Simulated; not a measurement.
## By hand: formation energy of MoS2 (R3m) from the elements

This concerns the formation energy of MoS2 (R3m) from the elements. Reaction: 2 S (Fddd) + Mo (bcc) → MoS2 (R3m). The sign is products less reactants. The value is per atom of the solid.

MoS2 (R3m), 3 atoms in the cell; this is a cell whose start was taken from, or built on, an entry of a structure database, and that this text hasn't matched to a measured one; spin state with PBE: run without spin. Conventional cell: a = b = 3.153 Å, c = 18.005 Å, α = β = 90.00°, γ = 120.00°.

Setting: static, neutral cells (PAW) whose structures rest at the PBE+D3(BJ) level. The program runs with its PAW set soft_1. Larger cells are relaxed from a start prepared with the learned potential CHGNet, on a coarser mesh till forces fall under 0.03 eV/Å, which some starts already meet. Space groups of crystals are read within 0.01 Å. The d electrons get no Hubbard U.

Total energies of the cells in eV, at zero smearing width. They compare only within one column; the weights balance every element.

| cell | atoms | weight | PBE+D3(BJ) |
|---|---|---|---|
| MoS2 (R3m) | 3 | +16 | -6764.08514 |
| S (Fddd) | 32 | −1 | -28872.18946 |
| Mo (bcc) | 1 | −16 | -4956.77401 |

PBE+D3(BJ): 16 × (-6764.08514) − (-28872.18946) − 16 × (-4956.77401) = -44.789 eV; dividing by 48 atoms gives -0.93 eV/atom.

What follows from the PBE+D3(BJ) value: A formula unit of MoS2 has 3 atoms, so it forms with -0.9331 × 3 = -2.799 eV, or -270.1 kJ/mol at 96.485 kJ/mol per eV.
